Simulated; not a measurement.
Defect: interstitial H in K2GeF6 (P-3m1), charge state +1. Method: PBE, PAW (plane waves to 420 eV).

Settings: 72 host sites, the relaxed PBE lattice, the Γ point alone, smearing 0.01 eV, spin-restricted, no image-charge correction. Static, classical nuclei. The charge state is imposed; whether it is stable for some Fermi level was not computed. Sites that were not tried may lie lower. The start lies 0.26 eV above the lowest site run (PBE).

One image of a converged migration path:

```
K16F48Ge8H
1.0
   11.51881     0.00000     0.00000
   -5.75940     9.97558     0.00000
    0.00000     0.00000     9.60997
K Ge F H
16 8 48 1
Direct
  0.17326   0.32476   0.34043
  0.16556   0.33145   0.85321
  0.16870   0.84469   0.31824
  0.16561   0.83451   0.89022
  0.65080   0.32504   0.34014
  0.66518   0.33214   0.85294
  0.66644   0.83161   0.35096
  0.66507   0.82955   0.85725
  0.33400   0.16949   0.13444
  0.33115   0.16714   0.64813
  0.33796   0.66534   0.14455
  0.34307   0.66348   0.65621
  0.83079   0.16188   0.14236
  0.82478   0.14942   0.65111
  0.82631   0.66565   0.14430
  0.82767   0.66984   0.65321
  0.99747   0.00015   0.99457
  0.00091   0.99844   0.49267
  0.99854   0.49779   0.00496
  0.99441   0.48834   0.48731
  0.50142   0.99970   0.99494
  0.49325   0.99565   0.49201
  0.49888   0.49825   0.99655
  0.49976   0.49878   0.49679
  0.41945   0.07297   0.38495
  0.42363   0.07483   0.88915
  0.42307   0.57481   0.39002
  0.42317   0.57496   0.88978
  0.92183   0.07390   0.38882
  0.92107   0.07452   0.88585
  0.93497   0.58783   0.40452
  0.92286   0.57341   0.89663
  0.07543   0.42459   0.11519
  0.07771   0.43636   0.60861
  0.07479   0.92521   0.10355
  0.08062   0.92449   0.59726
  0.57447   0.42162   0.10403
  0.57601   0.42242   0.60352
  0.57692   0.92351   0.10227
  0.56304   0.91730   0.60367
  0.42306   0.34656   0.38903
  0.42296   0.34624   0.88944
  0.41757   0.84484   0.38528
  0.42303   0.84668   0.88930
  0.91989   0.34094   0.38530
  0.92264   0.34528   0.89873
  0.92469   0.84655   0.38515
  0.92314   0.84683   0.88948
  0.07340   0.15267   0.10082
  0.07672   0.15059   0.60041
  0.07492   0.65191   0.11168
  0.10746   0.70788   0.63499
  0.57758   0.15210   0.10166
  0.56433   0.14382   0.60339
  0.57454   0.65001   0.10447
  0.57627   0.65118   0.60418
  0.15134   0.07589   0.38244
  0.15048   0.07568   0.88886
  0.15279   0.58676   0.40310
  0.15078   0.57365   0.89800
  0.64847   0.07302   0.39062
  0.65240   0.07470   0.88638
  0.65169   0.57429   0.38905
  0.65152   0.57480   0.89032
  0.34621   0.42181   0.10336
  0.34753   0.42286   0.60433
  0.34922   0.92433   0.10405
  0.33044   0.91503   0.59614
  0.84777   0.42443   0.11431
  0.85930   0.43670   0.60894
  0.84580   0.92355   0.10185
  0.84999   0.92064   0.60261
  0.17864   0.79607   0.60606
```
Cell charge +1.

Task: Which atoms (counted from 1) feel the largest forces?

Result: 
```json
[
 {"atom": "73", "element": "H", "Fx": "0.29", "Fy": "0.01", "Fz (eV/Å)": "0.01"},
 {"atom": "68", "element": "F", "Fx": "-0.06", "Fy": "-0.05", "Fz (eV/Å)": "0.00"},
 {"atom": "54", "element": "F", "Fx": "-0.03", "Fy": "-0.04", "Fz (eV/Å)": "0.01"}
]
```
